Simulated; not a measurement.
Structure of amorphous silicon (Si$_{64}$) (periodic cell):

```xyz
64
Lattice="10.8330 0.1075 -0.1389 0.1075 10.9688 -0.6946 -0.1389 -0.6946 10.6015" Properties=species:S:1:pos:R:3 pbc="T T T"
Si     0.8335     2.6252     8.4728
Si     9.6809     0.1912     5.6406
Si     1.1789    10.3662     4.2600
Si     9.5193     4.6891     6.3416
Si    10.3267     2.8708     1.7908
Si     4.4525     9.1361     5.6273
Si     2.2419     9.8727     0.4183
Si    10.0833     0.3394     9.7315
Si     6.3914     9.1874     4.1333
Si     7.2751     4.2200     6.1703
Si     4.9934     8.0197     2.6028
Si     4.1689     3.5883     6.4270
Si     2.9612     8.0027     3.9865
Si     8.7399     4.4322     2.5891
Si     1.8019     9.4171     7.7078
Si     8.1099     7.6706     4.7531
Si     9.3374     6.7325     2.8156
Si     8.8048     5.7929     8.3696
Si     9.1268    10.1254     1.6735
Si     1.3918     1.7709     2.9384
Si     3.5723     4.6772    -0.0683
Si     6.4534     6.3654     5.7970
Si     5.4860     8.5811     9.2399
Si     8.7645     3.8120     9.5961
Si     8.9518     1.0935     1.1003
Si     1.4930     7.7135     9.2945
Si     2.2482     0.7534     8.4173
Si     1.9617     4.1835     2.9396
Si     1.2873     2.6492     5.2265
Si     4.9836     1.0351     1.7812
Si     4.8218     7.3676     7.2249
Si     4.5662     9.6321     0.7779
Si     6.8129     1.7112     0.4555
Si     1.9530     6.4091     5.6748
Si     2.7290     3.9499     8.2444
Si     6.8930    10.3823     8.5776
Si     2.6554     0.8411     6.0174
Si     6.1014     1.6375     3.7460
Si     5.6484     4.7180    10.1188
Si     6.8837     3.8396     3.8777
Si     6.9412     6.6935     9.7039
Si     5.5478     5.8284     3.6200
Si     0.8849     7.2781     2.6111
Si     4.9310     1.4265     5.7927
Si     9.1219     9.3612     8.3301
Si     3.2104     2.6102     1.3050
Si     2.7874     6.2865     7.8805
Si     3.5875     4.9657     4.5006
Si     1.6796     1.0672     0.2078
Si    10.1247     2.3825     6.5674
Si     5.9571     3.5519     8.0268
Si    10.0149     7.4493     9.4424
Si     1.6409     5.6212     1.0290
Si     0.9020     8.5596     5.7774
Si     8.7663     7.9694     0.7803
Si     8.7118     1.7991     8.3552
Si     7.3058     4.0566     0.6492
Si     6.4146     1.1985     7.7438
Si     7.7504    -0.0074     4.2116
Si     4.1821    10.1808     7.7253
Si     9.4667     9.0592     6.0453
Si     0.6284     9.5570     2.1158
Si     0.4081     4.8581     4.8021
Si     0.1942     4.0218     0.0202
```

The numbers are results of PBE, scalar-relativistic without spin-orbit coupling (plane waves to 420 eV, PAW), not measurements.

It comes from a melt-quench run on a machine-learned potential (CHGNet), relaxed afterwards by DFT. The hot cell started wider than the set density and was brought back towards it in steps. It is the lowest in DFT energy of 2 quenches. It is a model cell: composition and starting density were chosen by hand, and all elements were melted together. No dispersion term was used. A short ab initio anneal came between quench and relaxation. Its density started from a set value of 2.36 and ended at 2.38 g/cm³. Cooling (nominally 150 K/ps over its main leg) ran many orders faster than in experiment, which tends to leave more defects and strain. A cell of this size samples the disorder only roughly. Volume and shape were free in the relaxation. Stress components on the final sampling reach 0.7 GPa. On a 2×2×2 Γ-centred mesh force components of up to 0.25 eV/Å stay, since the relaxation ran on one k-point at (1/4, 1/4, 1/4).

Cut-offs for bonds: Si-Si 2.68 Å.

Problem. Give the coordination numbers, mean bond lengths and angles.

Solution. 
```yaml
Mean coordination of Si: 4.09 (58 with 4, 6 with 5)
Mean Si-Si bond: 2.402 Å (spread 0.060 Å, 131 counted)
Bond angle at Si: mean 107.6°, spread 18.4°
```

Problem. Which atoms depart from the most common coordination of their element?

Solution. Si23 has 5 (Si36 2.38 Å, Si32 2.41 Å, Si41 2.43 Å, Si31 2.44 Å, Si60 2.56 Å); Si27 has 5 (Si1 2.35 Å, Si15 2.37 Å, Si60 2.39 Å, Si37 2.44 Å, Si49 2.52 Å); Si28 has 5 (Si48 2.39 Å, Si53 2.41 Å, Si20 2.48 Å, Si63 2.52 Å, Si46 2.59 Å); Si34 has 5 (Si63 2.36 Å, Si47 2.36 Å, Si54 2.40 Å, Si48 2.48 Å, Si13 2.53 Å); Si46 has 5 (Si30 2.42 Å, Si49 2.43 Å, Si21 2.51 Å, Si20 2.58 Å, Si28 2.59 Å); Si50 has 5 (Si56 2.35 Å, Si1 2.37 Å, Si4 2.40 Å, Si2 2.42 Å, Si29 2.51 Å).
